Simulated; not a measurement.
# Band gap of ZrCdO3 (model structure, started from the tetragonal perovskite type, P4mm, No. 99, 5 atoms in the cell) at several levels of theory

No measured value is used here.

```csv
level (code),value (eV)
LDA,0.40 (indirect)
PBEsol+SOC,0.48 (indirect)
r²SCAN+SOC,0.98 (indirect)
HSE06,1.90 (indirect)
```

Computed values are for a static lattice. Levels without +SOC have no spin–orbit coupling; where heavier elements are present it shifts gaps, mostly down, and can invert bands.  LDA, PBEsol+SOC, r²SCAN+SOC: the gap is read on the k mesh or supercell of the run alone and can be too large. HSE06: the gap is likewise read on the run's own mesh, a coarser one (6×6×6 against 14×14×14). Values are at the PBEsol cell. Cutoffs and k meshes differ between the levels. The program's density-functional and Hartree–Fock values are scalar-relativistic unless marked +SOC, with PAW data made under PBE.

A model structure was made by putting elements into a prototype or built by hand; it is no filed structure, need not be a known phase, and can be a saddle point held by its symmetry.

The program is an electronic-structure code.
